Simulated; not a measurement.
GeS (model structure, started from the litharge type, P4/nmm, No. 129, 4 atoms in the cell): properties by level of theory

```json
[
 {"level (code)": "PBE", "lattice parameter a (Å)": "4.650", "lattice parameter c (Å)": "4.326", "enthalpy of formation (eV/atom)": "-0.078"},
 {"level (code)": "PBEsol", "lattice parameter a (Å)": "…", "lattice parameter c (Å)": "3.959", "enthalpy of formation (eV/atom)": "…"},
 {"level (code)": "PBE-D3(BJ)", "lattice parameter a (Å)": "…", "lattice parameter c (Å)": "3.979", "enthalpy of formation (eV/atom)": "…"}
]
```

**Question.** Complete the blanks.

**Answer.** 
- PBEsol, lattice parameter a (Å): 4.565
- PBEsol, enthalpy of formation (eV/atom): -0.108
- PBE-D3(BJ), lattice parameter a (Å): 4.625
- PBE-D3(BJ), enthalpy of formation (eV/atom): -0.130

Caveats: a distance lies near a switch of the dispersion term, which can move the cell (PBE-D3(BJ)). The program's density-functional and Hartree–Fock values are scalar-relativistic unless marked +SOC, with PAW data made under PBE.

Static lattice: no zero-point or thermal effects.

A model structure was made by putting elements into a prototype or built by hand; it is no filed structure, need not be a known phase, and can be a saddle point held by its symmetry.
